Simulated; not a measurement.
An input for Pt 2H with hex-E stacking, 11 layers (in a parent form that need not be the stable one):

Input:
```yaml
crystal:
  lattice:
    - [2.76771576, 0.000000028, 0.0]
    - [-1.383857905, 2.396912144, 0.0]
    - [0.0, 0.0, 26.149082395]
  atoms:
    - { symbol: Pt, position: [0.0, 0.0, 0.0] }
    - { symbol: Pt, position: [0.3333333, 0.6666667, 0.0909091] }
    - { symbol: Pt, position: [0.0, 0.0, 0.1818182] }
    - { symbol: Pt, position: [0.3333333, 0.6666667, 0.2727273] }
    - { symbol: Pt, position: [0.0, 0.0, 0.3636364] }
    - { symbol: Pt, position: [0.3333333, 0.6666667, 0.4545455] }
    - { symbol: Pt, position: [0.0, 0.0, 0.5454545] }
    - { symbol: Pt, position: [0.3333333, 0.6666667, 0.6363636] }
    - { symbol: Pt, position: [0.0, 0.0, 0.7272727] }
    - { symbol: Pt, position: [0.3333333, 0.6666667, 0.8181818] }
    - { symbol: Pt, position: [0.6666667, 1.3333333, 0.9090909] }
basis:
  ecutwfc: 420
  ecutrho_ratio: 4
  xc_grid: 2
kpoints:
  mp_grid: { grid: [27, 27, 4] }
hamiltonian:
  xc: pbe
  dispersion: none
  pseudopotentials: { kind: paw }
scf:
  n_extra_bands: 30
  occupations: { method: fermi_dirac, width: 0.1 }
output:
  forces: true
  stress: true
relax:
  f_tol: 0.01
  max_steps: 60
  cell: { fix: [a, b, gamma], stress_tol: 0.03 }
```

Level of theory: PBE (plane waves to 420 eV, PAW). Scalar-relativistic, without spin–orbit coupling. Its k-point mesh 27×27×4, Fermi–Dirac width 0.1 eV.

### Question
What does the end of the output print (band table and long remarks left out, numbers rounded to eight decimals)?

### Answer
```
SCF converged after 8 iterations
Free energy (F): -137753.021019 eV
Harris-Foulkes:  -137753.021019 eV  (|F-HF|=2.91e-11)
Internal energy: -137752.387272 eV  (E = F + TS)
E sigma→0 (E₀):  -137752.704146 eV
Entropy (-TS):   -0.633747 eV (-57.613 meV/atom)
Fermi energy:    22.209729 eV
--- Per-component energies (eV) ---
  E_band       = -1609.081053
  E_kinetic    = 7008.244538
  E_local      = -16699.688930  (includes V_loc(G=0)·N_el)
  E_nonlocal   = 2198.717560
  E_hartree    = 6191.925816
  E_xc         = -2877.509433
  E_vxc        = -3328.466220  (∫ρ·V_xc dr)
  E_paw        = -103993.267731  (= ΣΔE_a)
  E_vpaw       = -3171.741929  (= ΣTr[D̂ρ^β])
  E_aug_tail   = 0.002288  (compensation charges beyond the density's cutoff)
  E_ewald      = -29580.811380
  E_smearing   = -0.633747  (= −TS)
  E_closure    = 0.000000  (closes the sum)
  Σ components = -137753.021019   (vs F -137753.021019, Δ=0.00e0)
--- Forces (eV/Å), atoms counted from 1 ---
  atom   1  Pt     0.00000000     0.00000000     0.00673417
  atom   2  Pt     0.00000000    0.00000000     0.00064830
  atom   3  Pt     0.00000000     0.00000000    -0.00161948
  atom   4  Pt    0.00000000    0.00000000    -0.00042949
  atom   5  Pt     0.00000000     0.00000000    -0.00011562
  atom   6  Pt     0.00000000    0.00000000     0.00011562
  atom   7  Pt     0.00000000     0.00000000     0.00042949
  atom   8  Pt    0.00000000    0.00000000     0.00161948
  atom   9  Pt     0.00000000     0.00000000    -0.00064830
  atom  10  Pt    0.00000000    0.00000000    -0.00673417
  atom  11  Pt     0.00000000     0.00000000     0.00000000
  max |Σ_I F_I| component: 1.85e-17 eV/Å
--- Stress (GPa, compression-positive) ---
        1.541939      0.000000      0.000000
       0.000000       1.541939      0.000000
       0.000000      0.000000       0.016761
  P = ⅓ Tr σ = 1.0335 GPa (10.335 kbar)
--- Relaxed structure (4 steps of the walk, 3 accepted, 1 SCFs on fresh bases) ---
  F+E_penalty+E_count = -137753.02101903 eV   max|allowed force component| = 6.734e-3 eV/Å   (the final SCF, on the basis selected at the relaxed cell)
  cell:  # Å, volume = 172.4880 Å³
    - [2.76771576, 2.84337566e-8, 0.0]
    - [-1.38385790, 2.39691214, 0.0]
    - [0.0, 0.0, 26.00071147]
  atoms:
    - { symbol: Pt, position: [0.0, 0.0, -0.00148589] }
    - { symbol: Pt, position: [0.33333333, 0.66666667, 0.08902797] }
    - { symbol: Pt, position: [0.0, 0.0, 0.18051404] }
    - { symbol: Pt, position: [0.33333333, 0.66666667, 0.27194845] }
    - { symbol: Pt, position: [0.0, 0.0, 0.36338314] }
    - { symbol: Pt, position: [0.33333333, 0.66666667, 0.45479868] }
    - { symbol: Pt, position: [0.0, 0.0, 0.54623337] }
    - { symbol: Pt, position: [0.33333333, 0.66666667, 0.63766778] }
    - { symbol: Pt, position: [0.0, 0.0, 0.72915385] }
    - { symbol: Pt, position: [0.33333333, 0.66666667, 0.81966771] }
    - { symbol: Pt, position: [0.66666667, 1.33333333, 0.90909091] }
```

Cost: around 14 core-minutes (rough).
